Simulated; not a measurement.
## A computed series for HgTe: response to strain

Base system: HgTe in the zinc blende structure (space group F-43m, No. 216).

```
HgTe
1.0
    0.00000     3.21750     3.21750
    3.21750     0.00000     3.21750
    3.21750     3.21750     0.00000
Hg Te
1 1
Direct
  0.00000   0.00000   0.00000
  0.25000   0.25000   0.25000
```

Cartesian axes are those of the cell as printed.

Strains are applied to the cell and any free atomic positions relax.

Method: plane-wave PAW DFT at the LDA level (unnamed code 420 eV), scalar-relativistic without spin-orbit coupling.

Notes on the quantities. energy relative to the base: free energy F; pressure: mean of the normal stresses, compression positive.

```csv
change,energy relative to the base,shortest interatomic distance,pressure
base,0 meV/atom,2.786 Å,0.0 GPa
uniaxial strain ε_zz = −1.50 %,+1.4 meV/atom,2.773 Å,0.7 GPa
uniaxial strain ε_zz = −1.00 %,+0.6 meV/atom,[?],[?]
uniaxial strain ε_zz = −0.50 %,+0.2 meV/atom,2.782 Å,0.2 GPa
uniaxial strain ε_zz = +0.50 %,+0.1 meV/atom,2.791 Å,-0.2 GPa
uniaxial strain ε_zz = +1.00 %,+0.6 meV/atom,2.796 Å,-0.5 GPa
uniaxial strain ε_zz = +1.50 %,+1.3 meV/atom,2.800 Å,-0.7 GPa
uniaxial strain ε_zz = +2.00 %,+2.4 meV/atom,2.805 Å,-0.9 GPa
uniaxial strain ε_zz = +2.50 %,+3.7 meV/atom,2.810 Å,-1.1 GPa
uniaxial strain ε_zz = +3.00 %,+5.3 meV/atom,2.815 Å,-1.3 GPa
```

### Question
Some entries are withheld; estimate them.

### Answer

- uniaxial strain ε_zz = −1.00 %, shortest interatomic distance: 2.777 Å
- uniaxial strain ε_zz = −1.00 %, pressure: 0.5 GPa

The mesh was chosen for an insulator and is coarse for the gapless case. Stability against distortions was not tested. The final runs are not spin-polarised.
